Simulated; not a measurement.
**What uniaxial strain ε_xx = +3.00 % does to ZnCu2SnS4**

Start from ZnCu2SnS4 (space group I-4, No. 82; a = 5.468 Å, c = 10.935 Å). Axes: x, y, z lie along a, b, c of the conventional cell.

Perturbation: the cell is stretched by 3.00 % along x with no lateral relaxation; the atoms relax in the strained cell.

The values are results of an electronic-structure code, PBE, PAW, cutoff 420 eV, without spin-orbit coupling, not measurements. Γ-centred 9×9×9 mesh, Fermi–Dirac width 0.05 eV.

The volume per atom increases by 0.61 Å³, from 20.44 Å³ to 21.05 Å³ and the space group goes from I-4 (No. 82) to C2 (No. 5). The shortest interatomic distance rises by 2.4 pm, from 231.7 pm to 234.1 pm and the energy rises by 5.1 meV/atom. The pressure (mean of the normal stresses, compression positive) goes from zero to -1.9 GPa and the band gap is still zero. The valley order (the lowest conduction-band minima on the path, energy above the VBM, named in the base's zone) changes from Γ 0.05 eV; X (0, 0, 1/2) 0.47 eV to Γ 0.04 eV; X (1/2, 1/2, 0) 0.44 eV; X (0, 0, 1/2) 0.44 eV and the largest internal atomic displacement comes out as 0.012 Å. The stress (xx, yy, zz, yz, xz, xy; compression positive) is (-2.6, -1.5, -1.5, 0.0, 0.0, 0.0) GPa (rough).

Without a gap, meshes like the base's 9×9×9 leave anisotropic stresses uncertain by several tenths of a GPa, and small strain energies with them. Stability against distortions was not tested. The final runs are not spin-polarised. Gaps under 0.05 eV, about the width of the smearing, are given as zero. The zero or small gap of ZnCu2SnS4 can change with the level of theory.
